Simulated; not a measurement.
Alloy series in ScAl3

Consider ScAl$_{3}$ in the Cu3Au type structure (space group Pm-3m, No. 221; a = 4.086 Å).

The other end (x = 1) is ScIn$_{3}$ in the Cu3Au type structure (space group Pm-3m, No. 221; a model cell): 22.66 Å³/atom, gap zero.

In replaces a fraction x of Al; each row is one arrangement (x, atoms in the cell, starting space group or random), fully relaxed.

Method: r2SCAN, PAW, 500 eV (without spin-orbit coupling).

Notes on the quantities. mixing energy: to 0.01 eV only: unlike meshes or grids; deviation of the volume from the linear: Vegard-type) interpolation.

| change | mixing energy | deviation of the volume from the linear |
|---|---|---|
| x(In) = 0.167, 8 atoms, Pmmm | +0.03 eV/atom | … |
| x(In) = 0.333, 8 atoms, P4_2/mmc | +0.06 eV/atom | -0.7 % |
| x(In) = 0.833, 8 atoms, I4/mmm | +0.04 eV/atom | -0.3 % |
| x(In) = 0.833, 8 atoms, P4/mmm | +0.03 eV/atom | -0.3 % |

Problem. Complete the table.

Solution. 
- x(In) = 0.167, 8 atoms, Pmmm, deviation of the volume from the linear: -0.4 %

These are small ordered cells, not random alloys; other orderings at the same x differ. Stability against distortions was not tested. The final runs are not spin-polarised. Sc2AlIn5 has a high density of states at the Fermi level and may be magnetic at this level.
